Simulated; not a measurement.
## In2HgTe4, response to strain

The reference is In2HgTe4 (space group I-4, No. 82; a = 6.231 Å, c = 12.405 Å). Axes: x, y, z lie along a, b, c of the conventional cell.

Strains are applied to the cell and any free atomic positions relax.

Level of theory: PBEsol (plane waves to 420 eV, PAW, no SOC).

Notes on the quantities. energy relative to the base: free energy F.

| case | volume per atom | energy relative to the base | largest internal atomic displacement |
|---|---|---|---|
| base | 34.41 Å³ | 0 meV/atom | – |
| uniaxial strain ε_xx = −2.25 % | 33.63 Å³ | +2.1 meV/atom | 0.033 Å |
| uniaxial strain ε_xx = −1.50 % | 33.89 Å³ | +0.9 meV/atom | 0.022 Å |
| uniaxial strain ε_xx = −0.75 % | 34.15 Å³ | +0.2 meV/atom | 0.011 Å |

Whether these cells are dynamically stable was not tested.

The program is a first-principles code.
